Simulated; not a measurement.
**orthorhombic CsPbBr3: the defect Cl_Br**

All values below come from PBE, PAW (plane waves to 420 eV). The supercell holds 80 host sites (2×1×2 repeats of a cell of 20 atoms), with a 1×2×1 shifted k-point sampling for the final energies. Site at the start: the Br(1) site. No image correction is given for the charged cells, since their carriers aren't localised at the defect. Host gap at this level: 2.13 eV. A cell of this size leaves errors of a few tenths of an eV.  Spin–orbit coupling is left out, which matters for these heavy elements. Each state is the lowest found from its start.

Charges with a result: +1, 0, −1. Others weren't obtained, and one of them could lie lower, also by skipping a charge.

```tsv
charge	moment (μB)	point group	largest move off a lattice site (Å)	image correction with alignment (eV)
+1*	quenched	–	0.20	–
0	not spin-polarised	–	0.17	0.00
−1*	1.0	Cs	0.17	–
```

* At this level the carrier isn't localised at the defect: at charge +1 holes occupy the valence band; at charge −1 electrons occupy the conduction band. Such a state is shallow or no state of the defect, and this cell gives it no level.

Point groups are those of the whole cell at tolerances of 0.03 and 0.1 Å ("near" where only the looser one holds); none is given for unsettled states.

Starting moments that weren't kept: charge +1 began with 1 μB and ended with 0.0.

Flagged in the runs: a host whose relaxation on this sampling wasn't shown to rest, a strain field that reaches the edge of the cell.

All states together cost very roughly 100 core-minutes.
